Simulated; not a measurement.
**Ni3N, response to strain**

Consider Ni$_{3}$N (space group P6_322, No. 182; non-magnetic; a cell from a computed database, its experimental status unchecked).

```yaml
crystal:
  lattice:
    - [4.54592, 0.00000, 0.00000]
    - [-2.27296, 3.93689, 0.00000]
    - [0.00000, 0.00000, 4.24016]
  atoms:
    - { symbol: Ni, position: [0.00000, 0.67084, 0.50000] }
    - { symbol: Ni, position: [0.32916, 0.00000, 0.00000] }
    - { symbol: Ni, position: [0.32916, 0.32916, 0.50000] }
    - { symbol: Ni, position: [0.00000, 0.32916, 0.00000] }
    - { symbol: Ni, position: [0.67084, 0.00000, 0.50000] }
    - { symbol: Ni, position: [0.67084, 0.67084, 0.00000] }
    - { symbol: N, position: [0.66667, 0.33333, 0.75000] }
    - { symbol: N, position: [0.33333, 0.66667, 0.25000] }
```

Cartesian axes are those of the cell as printed.

Strains are applied to the cell and any free atomic positions relax; under biaxial strain the out-of-plane vector relaxes too.

Method: DFT with PBEsol, PAW potentials and a 420 eV plane-wave cutoff, no SOC.

Notes on the quantities. energy relative to the base: free energy F; pressure: mean of the normal stresses, compression positive.

| change | energy relative to the base | pressure | shortest interatomic distance | space group |
|---|---|---|---|---|
| base | 0 meV/atom | 0.0 GPa | 3.509 bohr | P6_322 (No. 182) |
| biaxial strain −3.54 %, plane normal [001], relaxed out of plane | – | 8.0 GPa | 3.483 bohr | P6_322 (No. 182) |
| isotropic strain −1.33 % | +11 meV/atom | 10.3 GPa | 3.474 bohr | P6_322 (No. 182) |
| tensor shear ε_xy = +1.34 % | +1.6 meV/atom | 0.1 GPa | 3.494 bohr | P2_1 (No. 4) |
| tensor shear ε_yz = +0.80 % | +0.8 meV/atom | 0.0 GPa | 3.494 bohr | C2 (No. 5) |

Without a gap, meshes like the base's 12×12×11 leave anisotropic stresses uncertain by several tenths of a GPa, and small strain energies with them. Whether these cells are dynamically stable was not tested. Seeded moments were not kept for the base. All final runs are without spin polarisation.
